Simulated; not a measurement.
The parent structure is AlAs in the wurtzite structure (space group P6_3mc, No. 186; a = 4.0033 Å, c = 6.5805 Å; a model cell, its experimental status unchecked).

One thing is altered: a hydrostatic pressure of 9 GPa.

Levels (PAW, earlier PAW set): PBEsol (420 eV, scalar-relativistic without spin-orbit coupling); PBEsol+SOC (420 eV, with spin-orbit coupling).

The geometry is relaxed with PBEsol.

| Property | Value |
|---|---|
| PBEsol valence-band top at Γ | 0.00, 0.00, -0.17 eV |
| PBEsol smallest direct gap | 2.07 eV |
| PBEsol lowest conduction level above the VBM at special points | M 1.59 eV; K 1.81 eV; L 1.91 eV; Γ 2.07 eV |

Q: What does PBEsol+SOC give at this geometry for the valence-band top at Γ, smallest direct gap and lowest conduction level above the VBM at special points?

A: The valence-band top at Γ (three highest Kramers pairs, from the VBM) becomes 0.00, -0.10, -0.40 eV (PBEsol: 0.00, 0.00, -0.17 eV); the smallest direct gap decreases by 0.11 eV to 1.96 eV; the lowest conduction level above the VBM at special points goes from M 1.59 eV; K 1.81 eV; L 1.91 eV; Γ 2.07 eV to M 1.49 eV; K 1.70 eV; L 1.80 eV; Γ 1.96 eV.

Single points use the geometry relaxed with PBEsol. The spin-orbit shifts are approximate. Load acts through the strain it causes; cell and atoms are relaxed under it. No phonon test of stability was made. Competing high-pressure phases were not computed. This is not the structure that AlAs has at room temperature and ambient pressure.
